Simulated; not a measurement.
CaTiO₃ (Pnma, No. 62) was calculated with r²SCAN (PAW).

Numerical settings: plane-wave cutoff 560 eV, 6×6×6 k mesh, Fermi–Dirac smearing 0.01 eV, no spin polarisation, scalar-relativistic PAW data made under PBE.

Shape and atoms are relaxed at each volume.

The direct gap at Γ against volume; x = 100 ln(V/11.141 Å³). One gap is withheld.

```
V (Å³/atom)      x  gap (eV)
-----------  -----  --------
10.695       -4.09     2.903
10.918       -2.02     2.864
11.141        0.00     2.826
11.364        1.98     2.787
11.586        3.92         ?
```

### Question
Fit a straight line to the rows shown, give the volume deformation potential and predict the withheld gap.

### Answer
Means of the 4 rows: x̄ = -1.032, ȳ = 2.8450 eV. Σ(x − x̄)(y − ȳ) = -0.3904 and Σ(x − x̄)² = 20.465, so the slope is -0.0191 eV per unit of x, and dE_g/d ln V = -1.9 eV. At x = 3.92: 2.8450 + (-0.0191) × (3.92 − (-1.032)) = 2.750 eV. The run gives 2.749 eV, 0.001 eV below the line.

Note: the relaxation could not lower the start's symmetry, so the cell can be a saddle point above a distorted one.

The program is a quantum-chemistry and plane-wave code.
